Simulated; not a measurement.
Sr₃Zr₂O₇ (I4/mmm, No. 139, 12 atoms in the cell; start mp-27690), treated with PBE0 (PAW).

Settings: plane-wave cutoff 460 eV, 8×8×8 k mesh, Fermi–Dirac smearing 0.01 eV, scalar-relativistic PAW data made under PBE.

Cell (relaxed with PBEsol):

Space group I4/mmm (No. 139); a = b = 4.1220 Å, c = 20.8107 Å, α = β = γ = 90.00°

```
atom  site  symmetry       x       y       z
----  ----  --------  ------  ------  ------
Sr      2b     4/mmm  0.0000  0.0000  0.5000
Sr      4e       4mm  0.0000  0.0000  0.3139
Zr      4e       4mm  0.0000  0.0000  0.1004
O       8g      2mm.  0.0000  0.5000  0.0984
O       4e       4mm  0.0000  0.0000  0.1998
O       2a     4/mmm  0.0000  0.0000  0.0000
```
(The calculation used a cell of 12 atoms; values per cell refer to that cell.)

Task: Predict the band gap and smallest direct gap on the k points sampled.

Result: 
* **band gap**: 5.51 eV (on the SCF k mesh)
* **smallest direct gap on the k points sampled**: 5.77 eV

Note: cell and atoms aren't relaxed at this level (pressure 1.0 GPa).

Spin–orbit coupling is not included.

Computed values are for the static lattice.

The result took about 23 core-minutes (a rough figure).

A start named mp-… is a Materials Project structure, which need not be a measured phase.
